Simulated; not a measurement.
**Short convergence ladders for a (001) slab of BiIO (cut from a parent of space group no. 129; 6 atoms in the cell)**

```
CELL_PARAMETERS angstrom
      3.99220     0.00000     0.00000
      0.00000     3.99220     0.00000
      0.00000     0.00000    20.11921
ATOMIC_POSITIONS crystal
  Bi 0.00000 0.50000 0.43969
  Bi 0.50000 0.00000 0.56031
  I  0.50000 0.00000 0.34793
  I  0.00000 0.50000 0.65207
  O  0.00000 0.00000 0.50000
  O  0.50000 0.50000 0.50000
```

Base method: PBEsol, default PAW files made with PBE (plane waves).

Base settings: basis.ecutwfc = 420 eV; kpoints.mp_grid.grid = 6 6 1; hamiltonian.xc = pbesol; hamiltonian.pseudopotentials = {kind: paw} (the program's default PAW files); scf.occupations.method = fermi_dirac; scf.occupations.width = 0.02 eV.

The count of work is k-points × plane waves × bands × iterations; it is no time. 

**The vacuum**

The mesh stays at the base's, so the ladder's end is converged at best in this setting alone.

Only quantities that move along the ladder and can be compared are tabulated.

| vacuum between outermost atoms (Å) | free energy less the last step's (meV/atom) | largest difference of a force vector from the last step's (eV/Å) | gap on the mesh (eV) | count of work / last |
|---|---|---|---|---|
| 3.0 | -3.10 | 0.079 | 1.504 | 0.25 |
| 4.0 | -2.18 | 0.020 | 1.459 | 0.28 |
| 5.0 | -0.29 | 0.003 | 1.462 | 0.35 |
| 6.0 | -0.02 | 0.001 | 1.465 | 0.34 |
| 7.0 | 0.00 | 0.000 | 1.466 | 0.36 |
| 8.0 | -0.02 | 0.000 | 1.467 | 0.39 |
| 10.0 | 0.00 | 0.000 | 1.467 | 0.45 |
| 12.0 | -0.02 | 0.000 | 1.467 | 0.58 |
| 14.0 | -0.01 | 0.000 | 1.467 | 0.64 |
| 17.0 | -0.01 | 0.000 | 1.467 | 0.73 |
| 20.0 | -0.01 | 0.000 | 1.467 | 0.73 |
| 25.0 | 0.00 | 0.000 | 1.467 | 0.86 |
| 30.0 | 0.00 | 0.000 | 1.467 | 1.0 |

Smallest vacuum between outermost atoms (Å) that holds the free energy within 1 meV/atom of the last step, with all finer ones: 5.0, at 0.35 of the last step's count of work; the step before is off by 2.2 meV/atom.

Smallest vacuum between outermost atoms (Å) that holds the gap on the mesh within 0.01 eV of the last step, with all finer ones: 4.0, at 0.28 of the last step's count of work; the step before is off by 0.037 eV.

Smallest vacuum between outermost atoms (Å) that holds the forces within 0.01 eV/Å of the last step, with all finer ones: 5.0, at 0.35 of the last step's count of work; the step before is off by 0.020 eV/Å.

**The k-point mesh**

Only quantities that move along the ladder and can be compared are tabulated.

```csv
kpoints.mp_grid.grid,free energy less the last step's (meV/atom),largest difference of a force vector from the last step's (eV/Å),gap on the mesh (eV),count of work / last
2 2 1,132.49,0.179,1.303,0.067
3 3 1,27.47,0.110,1.500,0.067
4 4 1,8.11,0.049,1.443,0.13
5 5 1,2.28,0.014,1.485,0.13
6 6 1,0.66,0.006,1.467,0.22
7 7 1,0.21,0.002,1.474,0.22
8 8 1,0.08,0.001,1.470,0.33
10 10 1,0.01,0.000,1.470,0.47
11 11 1,-0.01,0.000,1.467,0.47
13 13 1,0.00,0.000,1.466,0.62
16 16 1,0.00,0.000,1.470,1.0
```

Coarsest kpoints.mp_grid.grid that holds the free energy within 2 meV/atom of the last step, with all finer ones: 6 6 1, at 0.22 of the last step's count of work; the step before is off by 2.3 meV/atom.

Coarsest kpoints.mp_grid.grid that holds the forces within 0.02 eV/Å of the last step, with all finer ones: 5 5 1, at 0.13 of the last step's count of work; the step before is off by 0.049 eV/Å.

The gap on the mesh jumps up and down from mesh to mesh; it is no smooth measure of convergence.

**The plane-wave cutoff**

The mesh stays at the base's, so the ladder's end is converged at best in this setting alone.

Only quantities that move along the ladder and can be compared are tabulated.

| basis.ecutwfc | free energy less the last step's (meV/atom) | largest difference of a force vector from the last step's (eV/Å) | gap on the mesh (eV) | count of work / last |
|---|---|---|---|---|
| 210 eV | 5397.55 | 0.891 | 1.478 | 0.13 |
| 250 eV | 1268.95 | 0.161 | 1.465 | 0.16 |
| 295 eV | 249.54 | 0.037 | 1.463 | 0.21 |
| 355 eV | 30.25 | 0.007 | 1.465 | 0.27 |
| 420 eV | 3.24 | 0.004 | 1.467 | 0.35 |
| 505 eV | 0.49 | 0.001 | 1.467 | 0.47 |
| 630 eV | 0.18 | 0.000 | 1.467 | 0.65 |
| 840 eV | 0.00 | 0.000 | 1.467 | 1.0 |

Coarsest basis.ecutwfc that holds the gap on the mesh within 0.01 eV of the last step, with all finer ones: 250 eV, at 0.16 of the last step's count of work; the step before is off by 0.011 eV.

Coarsest basis.ecutwfc that holds the free energy within 5 meV/atom of the last step, with all finer ones: 420 eV, at 0.35 of the last step's count of work; the step before is off by 30 meV/atom.

Coarsest basis.ecutwfc that holds the forces within 0.02 eV/Å of the last step, with all finer ones: 355 eV, at 0.27 of the last step's count of work; the step before is off by 0.037 eV/Å.

On the base run: the starting cell comes from a database of computed structures (which also holds hypothetical and non-ambient phases and stackings), without a prior relaxation at this level. The slab is cut from that crystal, and its faces are unrelaxed. Its lattice was rescaled by up to half a per cent. Spin-orbit coupling is off. Spin polarisation is off, though cut faces can carry moments; a gap of a slab can lie between surface states.

Keys are those of the program.
